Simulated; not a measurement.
Step 1 of the relaxation of Hf on the Ti site in rock-salt TiN, charge 0: positions (Å) and forces (eV/Å). Level of theory: PBE, PAW (plane waves to 420 eV). 4×4×4 shifted k-points, no spin polarisation. The relaxation began from host sites. No random moves were made, so the site's symmetry is held.

```
64
Lattice="8.4938 0.0000 0.0000 0.0000 8.4938 0.0000 0.0000 0.0000 8.4938" Properties=species:S:1:pos:R:3:forces:R:3 pbc="T T T"
Hf     0.0000     0.0000     0.0000    0.0000    0.0000    0.0000
Ti     0.0000     2.1235     2.1235    0.0000    0.3159    0.3159
Ti     2.1235     0.0000     2.1235    0.3159    0.0000    0.3159
Ti     2.1235     2.1235     0.0000    0.3159    0.3159    0.0000
N      0.0000     0.0000     2.1235    0.0000    0.0000    0.9379
N      0.0000     2.1235     0.0000    0.0000    0.9379    0.0000
N      2.1235     0.0000     0.0000    0.9379    0.0000    0.0000
N      2.1235     2.1235     2.1235    0.0367    0.0367    0.0367
Ti     0.0000     0.0000     4.2469    0.0000    0.0000    0.0000
Ti     0.0000     2.1235     6.3704    0.0000    0.3159   -0.3159
Ti     2.1235     0.0000     6.3704    0.3159    0.0000   -0.3159
Ti     2.1235     2.1235     4.2469   -0.0042   -0.0042    0.0000
N      0.0000     0.0000     6.3704    0.0000    0.0000   -0.9379
N      0.0000     2.1235     4.2469    0.0000   -0.0076    0.0000
N      2.1235     0.0000     4.2469   -0.0076    0.0000    0.0000
N      2.1235     2.1235     6.3704    0.0367    0.0367   -0.0367
Ti     0.0000     4.2469     0.0000    0.0000    0.0000    0.0000
Ti     0.0000     6.3704     2.1235    0.0000   -0.3159    0.3159
Ti     2.1235     4.2469     2.1235   -0.0042    0.0000   -0.0042
Ti     2.1235     6.3704     0.0000    0.3159   -0.3159    0.0000
N      0.0000     4.2469     2.1235    0.0000    0.0000   -0.0076
N      0.0000     6.3704     0.0000    0.0000   -0.9379    0.0000
N      2.1235     4.2469     0.0000   -0.0076    0.0000    0.0000
N      2.1235     6.3704     2.1235    0.0367   -0.0367    0.0367
Ti     0.0000     4.2469     4.2469    0.0000    0.0000    0.0000
Ti     0.0000     6.3704     6.3704    0.0000   -0.3159   -0.3159
Ti     2.1235     4.2469     6.3704   -0.0042    0.0000    0.0042
Ti     2.1235     6.3704     4.2469   -0.0042    0.0042    0.0000
N      0.0000     4.2469     6.3704    0.0000    0.0000    0.0076
N      0.0000     6.3704     4.2469    0.0000    0.0076    0.0000
N      2.1235     4.2469     4.2469   -0.0037    0.0000    0.0000
N      2.1235     6.3704     6.3704    0.0367   -0.0367   -0.0367
Ti     4.2469     0.0000     0.0000    0.0000    0.0000    0.0000
Ti     4.2469     2.1235     2.1235    0.0000   -0.0042   -0.0042
Ti     6.3704     0.0000     2.1235   -0.3159    0.0000    0.3159
Ti     6.3704     2.1235     0.0000   -0.3159    0.3159    0.0000
N      4.2469     0.0000     2.1235    0.0000    0.0000   -0.0076
N      4.2469     2.1235     0.0000    0.0000   -0.0076    0.0000
N      6.3704     0.0000     0.0000   -0.9379    0.0000    0.0000
N      6.3704     2.1235     2.1235   -0.0367    0.0367    0.0367
Ti     4.2469     0.0000     4.2469    0.0000    0.0000    0.0000
Ti     4.2469     2.1235     6.3704    0.0000   -0.0042    0.0042
Ti     6.3704     0.0000     6.3704   -0.3159    0.0000   -0.3159
Ti     6.3704     2.1235     4.2469    0.0042   -0.0042    0.0000
N      4.2469     0.0000     6.3704    0.0000    0.0000    0.0076
N      4.2469     2.1235     4.2469    0.0000   -0.0037    0.0000
N      6.3704     0.0000     4.2469    0.0076    0.0000    0.0000
N      6.3704     2.1235     6.3704   -0.0367    0.0367   -0.0367
Ti     4.2469     4.2469     0.0000    0.0000    0.0000    0.0000
Ti     4.2469     6.3704     2.1235    0.0000    0.0042   -0.0042
Ti     6.3704     4.2469     2.1235    0.0042    0.0000   -0.0042
Ti     6.3704     6.3704     0.0000   -0.3159   -0.3159    0.0000
N      4.2469     4.2469     2.1235    0.0000    0.0000   -0.0037
N      4.2469     6.3704     0.0000    0.0000    0.0076    0.0000
N      6.3704     4.2469     0.0000    0.0076    0.0000    0.0000
N      6.3704     6.3704     2.1235   -0.0367   -0.0367    0.0367
Ti     4.2469     4.2469     4.2469    0.0000    0.0000    0.0000
Ti     4.2469     6.3704     6.3704    0.0000    0.0042    0.0042
Ti     6.3704     4.2469     6.3704    0.0042    0.0000    0.0042
Ti     6.3704     6.3704     4.2469    0.0042    0.0042    0.0000
N      4.2469     4.2469     6.3704    0.0000    0.0000    0.0037
N      4.2469     6.3704     4.2469    0.0000    0.0037    0.0000
N      6.3704     4.2469     4.2469    0.0037    0.0000    0.0000
N      6.3704     6.3704     6.3704   -0.0367   -0.0367   -0.0367
```

The cell's energy here lies 0.22 eV above the relaxed end, reached after 4 steps.
